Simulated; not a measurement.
Checking a run of the unnamed code on NbAs (I4_1md, 4 atoms in the cell). The aim is a self-consistent single point with DFT, PBE, plane waves, PAW files.

This input was run:

Unnamed-code input:
```yaml
# NbAs
crystal:
  lattice:
    - [-1.73327000, 1.73327000, 5.90503000]
    - [1.73327000, -1.73327000, 5.90503000]
    - [1.73327000, 1.73327000, -5.90503000]
  atoms:
    - { symbol: Nb, position_ang: [0.00000000, -0.00000000, 8.85423818] }
    - { symbol: Nb, position_ang: [1.73327000, -0.00000000, 5.90172318] }
    - { symbol: As, position_ang: [0.00000000, -0.00000000, 1.97558684] }
    - { symbol: As, position_ang: [0.00000000, 1.73327000, 4.92810184] }
basis:
  ecutrho_ratio: 2
kpoints:
  mp_grid: { grid: [13, 13, 13] }
hamiltonian:
  xc: pbe
  pseudopotentials: { paw: { folder: ./paw }, kind: paw }
scf:
  occupations: { method: cold, width: 0.2 }
output:
  forces: true
  eigenvalues: true
  stress: true
```

Log, with long lists cut:

```
WARN basis.ecutwfc = 420 eV, the default
WARN basis.ecutrho_ratio = 2 (ecutrho = 840 eV) is below the records' recommended cutoff
   [... lines left out ...]
basis.fft_grid_basis auto: the FFT boxes are laid along the combinations [[1, 0, 1], [0, 1, 1], [0, 0, 1]] of the cell's own vectors, 3.467, 3.467 and 6.394 Å …
Pseudopotentials: kind: paw
Pseudopotential: Nb, paw, valence charge 13
Pseudopotential: As, paw, valence charge 15
Crystal: 4 atoms, lattice volume = 70.960 Å³
Basis set: ecut = 420 eV, 1395 PW (Γ), FFT grids on a1+a3, a2+a3, a3, exchange–correlation on 40×40×80 points (8 copies of the dense FFT grid, shifted against one another)
Bands: 34, of which v1, the nominal top of the filled ones, is band 28 counted from 1 (27 counted from 0)
Symmetry: 8 space group operations
Space group: I41md (ITA 109), of the structure as read, at distance tolerance 4.1e-5 Å
k-points: 196 of 2197 (time reversal used)
Initial density: superposition of atomic densities (chi_scale 0.1, normalization cell, long waves kept (reshape's long-wave potential 0.00 eV rms))
Initial wavefunctions: pseudopotential atomic-orbital guess
Eigensolver: davidson
Functional: x = pbe(κ = 0.804, μ = 0.2195149727645171), c = pbe(β = 0.06672455060314922)
SCF iter   1: F=—  HF=-18820.290797 eV  |F-HF|=—  |Δ(HF+E_count)|=         —  Δρ=5.24e-2  dr2=2.06e0  ethr=3.10e-3  ⟨swp⟩=5.0  Hψ=24345  notcnv=0
all-band conjugate gradients solve this SCF's bands
preconditioner: auto → Kerker (q_TF=auto, 2.623 Å⁻¹)
SCF iter   2: F=—  HF=-18819.889193 eV  |F-HF|=—  |Δ(HF+E_count)|=   4.02e-1  S|Δr|=    0.00e0  Δρ=3.25e-2  dr2=7.48e-1  ethr=3.10e-3  ⟨swp⟩=2.0  Hψ=9108  notcnv=0  defer=242
   [... lines left out ...]
SCF iter   6: F=—  HF=-18819.684356 eV  |F-HF|=—  |Δ(HF+E_count)|=   1.73e-5  S|Δr|=    0.00e0  Δρ=1.86e-4  dr2=3.29e-5  ethr=3.89e-7  ⟨swp⟩=2.0  Hψ=11523  notcnv=0  defer=241
SCF iter   7: F=—  HF=-18819.684361 eV  |F-HF|=—  |Δ(HF+E_count)|=   5.23e-6  S|Δr|=    0.00e0  Δρ=3.27e-5  dr2=7.17e-7  ethr=5.88e-8  ⟨swp⟩=3.0  Hψ=11865  notcnv=0  defer=241
SCF iter   8: F=-18819.684361 eV  HF=-18819.684361 eV  |F-HF|=1.24e-8  |Δ(HF+E_count)|=   1.78e-7  S|Δr|=    0.00e0  Δρ=5.61e-6  dr2=2.61e-8  ethr=1.79e-10  ⟨swp⟩=9.2  Hψ=30295  notcnv=0
SCF 1 converged in 8 iterations: F = -18819.684361 eV  dr2 = 2.61e-8
Stability not checked (fill_not_monotonic)
Free energy (F): -18819.684361 eV
Internal energy: -18819.689247 eV  (E = F + TS)
E sigma→0 (E₀):  -18819.685990 eV
Entropy (-TS):   0.004885 eV (1.221 meV/atom)
Fermi energy:    15.594026 eV
--- Forces (eV/Å), atoms counted from 1 ---
  atom   1  Nb    -0.00000000     0.00000000    -0.03683942
  atom   2  Nb     0.00000000    -0.00000000    -0.03683942
  atom   3  As     0.00000000     0.00000000     0.03683712
   [... lines left out ...]
  P = ⅓ Tr σ = -0.0773 GPa (-0.773 kbar)
  The stress holds the Pulay correction, which leaves out the density cutoff's part. Without it, at fixed plane waves, as pw.x and ABINIT print it …
settings of this run that can trade accuracy for cost: basis.ecutrho_ratio < 4. Do not mix this run's numbers with those of runs without the same settings …
```

Task: Is anything amiss in this input, and did it matter?

Result: The compared values did not move, but the log warns. The input holds a density cutoff or grid that is too coarse, which can do harm: the charge density holds wave vectors up to twice those of the orbitals (four times the energy cutoff), and augmentation charges need more still. The run converged in 8 iterations, and against the sound input the free energy is nearly the same (within 1 meV/atom), the pressure hardly changes (-0.10 to -0.08 GPa) and the largest force stays at 0.037 eV/Å. The full log also holds (shortened here): “WARN basis.ecutrho_ratio = 2 (ecutrho = 840 eV) is below the records' recommended cutoff”. At a fixed set of plane waves, without the program's Pulay estimate, the pressure is -0.10 GPa against -0.12 GPa.

An input that runs soundly differs in these lines (not the only fix; some lines may just follow from the change or write a value another way):
```diff
-basis:
-  ecutrho_ratio: 2
```

With that input, the run converged in 8 iterations: free energy E − TS (on the zero of these files) -18819.6835 eV; Fermi level (on the code's own zero) 15.59 eV; pressure -0.10 GPa; largest force (vector length) 0.037 eV/Å (DFT, PBE, plane waves, PAW files).

On the sound input: the starting cell comes from a database of computed structures (which also holds hypothetical and non-ambient phases and stackings), without a prior relaxation at this level. Spin polarisation is off. The unnamed code's pressure includes its estimate of the finite-basis (Pulay) stress.
